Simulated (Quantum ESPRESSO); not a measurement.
Worked example: self-consistent single point of TiPbO₃ (P4mm, 5 atoms in the cell) in Quantum ESPRESSO.

Method of the run: LDA (PZ), GBRV 1.5 ultrasoft (LDA) pseudopotentials (plane waves; Quantum ESPRESSO 7.5).

```xyz
5
Lattice="3.8970 0.0000 0.0000 0.0000 3.8970 0.0000 0.0000 0.0000 4.3052" Properties=species:S:1:pos:R:3 pbc="T T T"
Ti     1.9485     1.9485     2.5078
Pb     0.0000     0.0000     0.5321
O      0.0000     1.9485     2.1274
O      1.9485     0.0000     2.1274
O      1.9485     1.9485     4.2870
```

Reference input (self-consistent single point, DFT, LDA (PZ), plane waves, GBRV 1.5 ultrasoft (LDA) pseudopotentials): ecutwfc = 50 Ry; ecutrho = 400 Ry; occupations = fixed; potentials = {Ti: ti_lda_v1.4.uspp.F.UPF, Pb: pb_lda_v1.uspp.F.UPF, O: o_lda_v1.2.uspp.F.UPF}; K_POINTS = automatic 9 9 8 1 1 1; nbnd = 26; conv_thr = 1e-09 Ry; mixing_beta = 0.7. This run's input differs from it in these lines:

```diff
@@ -12,4 +12,4 @@
  ntyp = 3,
- ecutwfc = 50,
- ecutrho = 400,
+ ecutwfc = 65,
+ ecutrho = 520,
  occupations = 'fixed',
```

Log, with long lists cut:

```
     Self-consistent Calculation

     iteration #  1     ecut=    65.00 Ry     beta= 0.70

     negative rho (up, down):  1.407E-02 0.000E+00

     total energy              =    -380.11024647 Ry
     estimated scf accuracy    <       0.96407051 Ry

     iteration #  2     ecut=    65.00 Ry     beta= 0.70

     negative rho (up, down):  1.439E-02 0.000E+00

     total energy              =    -379.81565583 Ry
     estimated scf accuracy    <       3.45281024 Ry

     iteration #  3     ecut=    65.00 Ry     beta= 0.70

     negative rho (up, down):  1.511E-02 0.000E+00

     total energy              =    -380.52057208 Ry
     estimated scf accuracy    <       0.43174521 Ry

   [... 9 blocks of this kind left out ...]

     iteration # 13     ecut=    65.00 Ry     beta= 0.70

     negative rho (up, down):  1.530E-02 0.000E+00

     total energy              =    -380.56722566 Ry
     estimated scf accuracy    <          2.4E-09 Ry

     iteration # 14     ecut=    65.00 Ry     beta= 0.70

     negative rho (up, down):  1.530E-02 0.000E+00
     End of self-consistent calculation

     highest occupied, lowest unoccupied level (ev):     9.5158   11.4031

!    total energy              =    -380.56722566 Ry
     estimated scf accuracy    <          2.3E-10 Ry

     convergence has been achieved in  14 iterations

     negative rho (up, down):  1.530E-02 0.000E+00

     Forces acting on atoms (cartesian axes, Ry/au):

     atom    1 type  1   force =     0.00000000    0.00000000    0.01063494
     atom    2 type  2   force =     0.00000000    0.00000000    0.01326765
     atom    3 type  3   force =     0.00000000    0.00000000   -0.00114100
     atom    4 type  3   force =     0.00000000    0.00000000   -0.00114100
     atom    5 type  3   force =     0.00000000    0.00000000   -0.02162059

     Total force =     0.027553     Total SCF correction =     0.000096

     negative rho (up, down):  1.530E-02 0.000E+00
          total   stress  (Ry/bohr**3)                   (kbar)     P=      -91.08
  -0.00063051   0.00000000   0.00000000          -92.75        0.00        0.00
   0.00000000  -0.00063051   0.00000000            0.00      -92.75        0.00
   0.00000000   0.00000000  -0.00059641            0.00        0.00      -87.74

   JOB DONE.
```

The run converged in 14 iterations. Against the reference run the free energy falls by 4.2 meV/atom, the pressure goes from -9.26 to -9.11 GPa, the largest force hardly changes (0.555 to 0.556 eV/Å) and the gap on the mesh stays at 1.887 eV.

The starting cell comes from a database of computed structures (which also holds hypothetical and non-ambient phases and stackings), without a prior relaxation at this level. Its lattice was rescaled by a random factor within 2.5 % of one. Spin-orbit coupling is off. The shifted mesh does not hold Γ, so a gap read on it misses any band edge there.

Cost on one core of a shared machine: roughly 2 min.
